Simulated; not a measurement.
**Response to strain in BeSe**

Consider BeSe in the zinc blende structure (space group F-43m, No. 216).

```xyz
2
Lattice="0.0000 2.5888 2.5888 2.5888 0.0000 2.5888 2.5888 2.5888 0.0000" Properties=species:S:1:pos:R:3 pbc="T T T"
Se     3.8832     3.8832     3.8832
Be     0.0000     0.0000     0.0000
```

Cartesian axes are those of the cell as printed.

Strains are applied to the cell and any free atomic positions relax; under biaxial strain the out-of-plane vector relaxes too; under stress the whole cell relaxes.

Levels (PAW, earlier PAW set): PBE (420 eV, spin-orbit coupling left out); PBEsol (420 eV, no spin-orbit coupling).

The base cell above is that of PBE; each level relaxes its own structures.

```csv
case,"smallest direct gap, PBE","smallest direct gap, PBEsol"
"biaxial strain −3.08 %, plane normal [001], relaxed out of plane",4.39 eV,4.44 eV
"biaxial strain +2.65 %, plane normal [001], relaxed out of plane",3.84 eV,3.90 eV
"biaxial strain −3.91 %, plane normal [111], relaxed out of plane",3.90 eV,…
"biaxial strain +2.77 %, plane normal [111], relaxed out of plane",3.68 eV,3.71 eV
"biaxial strain +4.20 %, plane normal [111], relaxed out of plane",3.41 eV,…
isotropic strain −1.99 %,4.67 eV,4.74 eV
isotropic strain −0.91 %,4.43 eV,…
isotropic strain +0.61 %,4.09 eV,…
isotropic strain +5.35 %,3.16 eV,3.22 eV
"strain tensor (xx, yy, zz, yz, xz, xy) = (−0.79, −0.58, +1.14, −1.01, +0.50, +0.74) %",4.07 eV,…
tensor shear ε_xy = −3.99 %,3.53 eV,…
"uniaxial stress, 5 GPa tension along x",3.92 eV,3.99 eV
```

Some entries are withheld; estimate them.


- biaxial strain −3.91 %, plane normal [111], relaxed out of plane, smallest direct gap, PBEsol: 3.85 eV
- biaxial strain +4.20 %, plane normal [111], relaxed out of plane, smallest direct gap, PBEsol: 3.43 eV
- isotropic strain −0.91 %, smallest direct gap, PBEsol: 4.49 eV
- isotropic strain +0.61 %, smallest direct gap, PBEsol: 4.15 eV
- strain tensor (xx, yy, zz, yz, xz, xy) = (−0.79, −0.58, +1.14, −1.01, +0.50, +0.74) %, smallest direct gap, PBEsol: 4.11 eV
- tensor shear ε_xy = −3.99 %, smallest direct gap, PBEsol: 3.52 eV

The two levels differ by at most about 0.07 eV. They disagree on the order of biaxial strain −3.91 %, plane normal [111], relaxed out of plane and biaxial strain +2.65 %, plane normal [001], relaxed out of plane.

Stability under load was not tested beyond the relaxation.
